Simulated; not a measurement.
A self-consistent single point of the (111) slab of Sn (cut from a parent of space group no. 227; 4 atoms in the cell) with the unnamed code

Level of theory: PBE (plane waves, PAW; the unnamed code).

The input file:

Unnamed-code input:
```yaml
crystal:
  lattice:
    - [4.602182, 0.000000, 0.000000]
    - [2.301091, 3.985606, 0.000000]
    - [0.000000, 0.000000, 20.576007]
  atoms:
    - { symbol: Sn, position: [0.583333, 0.583333, 0.340202] }
    - { symbol: Sn, position: [0.583333, 0.583333, 0.477172] }
    - { symbol: Sn, position: [0.916667, 0.916667, 0.522828] }
    - { symbol: Sn, position: [0.916667, 0.916667, 0.659798] }
basis:
  ecutwfc: 30.9 Ry
kpoints:
  mp_grid:
    grid: [6, 6, 1]
hamiltonian:
  xc: pbe
  pseudopotentials:
    kind: paw
scf:
  occupations:
    method: fermi_dirac
    width: 0.0015 Ry
output:
  forces: true
  eigenvalues: true
  stress: true
```

Output, abridged:

```
WARN the atoms were moved onto the symmetric positions of the space group found under crystal.symmetry.tolerance 1.0e-5 (fractional …
WARN dft: RAYON_NUM_THREADS=1 ignored (pool sized by the plan → 1); use --threads N
Pseudopotentials: kind: paw
Pseudopotential: Sn, paw, valence charge 14
Crystal: 4 atoms, lattice volume = 377.415 Å³
Basis set: ecut = 420.4159175005146 eV, 7407 PW (Γ), exchange–correlation on 64×64×288 points (8 copies of the dense FFT grid, shifted against one another)
Bands: 34, of which v1, the nominal top of the filled ones, is band 28 counted from 1 (27 counted from 0)
Symmetry: 12 space group operations
Space group: P-3m1 (ITA 164), of the structure as read, at distance tolerance 7.2e-5 Å
k-points: 7 of 36
Initial density: superposition of atomic densities (neutral atoms: chi_scale 0, normalization atom), corrected by the library's trained network
Initial wavefunctions: pseudopotential atomic-orbital guess
Eigensolver: davidson
Functional: x = pbe(κ = 0.804, μ = 0.2195149727645171), c = pbe(β = 0.06672455060314922)
SCF iter   1: F=—  HF=-24093.911896 eV  |F-HF|=—  |Δ(HF+E_count)|=         —  Δρ=1.28e-3  dr2=1.88e-2  ethr=1.77e-3  ⟨swp⟩=9.1  Hψ=1245  notcnv=0
all-band conjugate gradients solve this SCF's bands
preconditioner: auto → LDOS
SCF iter   2: F=—  HF=-24093.909286 eV  |F-HF|=—  |Δ(HF+E_count)|=   2.61e-3  Δρ=5.16e-4  dr2=2.29e-3  ethr=3.36e-5  ⟨swp⟩=3.6  Hψ=575  notcnv=0  defer=6
SCF iter   3: F=—  HF=-24093.909174 eV  |F-HF|=—  |Δ(HF+E_count)|=   1.12e-4  Δρ=2.40e-4  dr2=3.52e-4  ethr=4.08e-6  ⟨swp⟩=2.0  Hψ=464  notcnv=0  defer=6
SCF iter   4: F=—  HF=-24093.909180 eV  |F-HF|=—  |Δ(HF+E_count)|=   6.18e-6  Δρ=1.42e-4  dr2=1.76e-4  ethr=6.28e-7  ⟨swp⟩=2.0  Hψ=439  notcnv=0  defer=6
SCF iter   5: F=—  HF=-24093.909144 eV  |F-HF|=—  |Δ(HF+E_count)|=   3.60e-5  Δρ=2.77e-5  dr2=1.07e-5  ethr=3.13e-7  ⟨swp⟩=2.1  Hψ=407  notcnv=0  defer=6
SCF iter   6: F=—  HF=-24093.909202 eV  |F-HF|=—  |Δ(HF+E_count)|=   5.77e-5  Δρ=1.27e-5  dr2=2.27e-6  ethr=1.91e-8  ⟨swp⟩=2.0  Hψ=401  notcnv=0  defer=6
SCF iter   7: F=—  HF=-24093.909202 eV  |F-HF|=—  |Δ(HF+E_count)|=   4.00e-8  Δρ=3.46e-6  dr2=2.37e-7  ethr=4.06e-9  ⟨swp⟩=2.0  Hψ=397  notcnv=0  defer=6
SCF iter   8: F=-24093.909202 eV  HF=-24093.909202 eV  |F-HF|=8.55e-9  |Δ(HF+E_count)|=   5.36e-8  Δρ=9.47e-7  dr2=1.16e-8  ethr=1.79e-10  ⟨swp⟩=10.9  Hψ=956  notcnv=0
SCF 1 converged in 8 iterations: F = -24093.909202 eV  dr2 = 1.16e-8
SCF converged after 8 iterations
Free energy (F): -24093.909202 eV
Harris-Foulkes:  -24093.909202 eV  (|F-HF|=8.55e-9)
Internal energy: -24093.902069 eV  (E = F + TS)
E sigma→0 (E₀):  -24093.905635 eV
Entropy (-TS):   -0.007133 eV (-1.783 meV/atom)
Fermi energy:    -0.169917 eV
--- Per-component energies (eV) ---
  E_band       = -917.564900
  E_kinetic    = 740.352094
  E_local      = -24109.023634  (includes V_loc(G=0)·N_el)
  E_nonlocal   = -129.912927
  E_hartree    = 12188.080678
  E_xc         = -1525.130811
  E_vxc        = -376.862185  (∫ρ·V_xc dr)
  E_paw        = -16543.377221  (= ΣΔE_a)
  E_vpaw       = -1418.293287  (= ΣTr[D̂ρ^β])
  E_aug_tail   = -0.000002  (compensation charges beyond the density's cutoff)
  E_ewald      = 5285.109754
  E_smearing   = -0.007133  (= −TS)
  E_closure    = 0.000000  (closes the sum)
  Σ components = -24093.909202   (vs F -24093.909202, Δ=0.00e0)
--- Forces (eV/Å), atoms counted from 1 ---
  atom   1  Sn    -0.00000000    -0.00000000    -0.28551065
  atom   2  Sn    -0.00000000    -0.00000000    -0.21080804
  atom   3  Sn    -0.00000000     0.00000000     0.21080804
  atom   4  Sn    -0.00000000     0.00000000     0.28551065
  max |Σ_I F_I| component: 1.85e-17 eV/Å
--- Stress (GPa, compression-positive) ---
       -0.993513      -0.000000      -0.000000
       -0.000000      -0.993513       0.000000
       -0.000000       0.000000       0.881000
  P = ⅓ Tr σ = -0.3687 GPa (-3.687 kbar)
  The stress holds the Pulay correction. Without it, at fixed plane waves, as pw.x and ABINIT print it: P = -0.3770 GPa
--- Band table (eV; the first three rows and the last of 7) ---
  k-point 0: bands = ["-21.6901", "-21.6901", "-21.6901", "-21.6901", "-21.6189", "-21.6168", "-21.5874", "-21.5874", "-21.5871", "-21.5871", "-21.2953", "-21.2953", "-21.1838", "-21.1838", "-21.0549", "-21.0262", "-20.9435", "-20.9435", "-20.8953", [...]
  k-point 1: bands = ["-21.6901", "-21.6901", "-21.6890", "-21.6889", "-21.6187", "-21.6171", "-21.5876", "-21.5875", "-21.5873", "-21.5871", "-21.3063", "-21.2938", "-21.1681", "-21.1612", "-21.0747", "-21.0233", "-20.9652", "-20.9530", "-20.8858", [...]
  k-point 2: bands = ["-21.6901", "-21.6900", "-21.6867", "-21.6866", "-21.6184", "-21.6177", "-21.5881", "-21.5878", "-21.5876", "-21.5872", "-21.3205", "-21.2784", "-21.1494", "-21.1253", "-21.1212", "-21.0063", "-20.9986", "-20.9488", "-20.8900", [...]
  k-point 6: bands = ["-21.6875", "-21.6875", "-21.6875", "-21.6874", "-21.6181", "-21.6181", "-21.5882", "-21.5881", "-21.5876", "-21.5876", "-21.3544", "-21.1959", "-21.1959", "-21.0783", "-21.0783", "-21.0745", "-21.0439", "-20.9217", "-20.9217", [...]
```

The run converged in 8 iterations.

The starting cell has typed, rounded lattice constants, without a prior relaxation at this level. The slab is cut from that crystal (α-Sn, diamond structure), and its faces are unrelaxed. The cut runs through the buckled double layers, so each outermost atom keeps one bond and has three broken ones, unlike the usual (111) cleavage, which breaks one bond per surface atom. The run has no spin polarisation. Its lattice was rescaled by up to half a per cent.
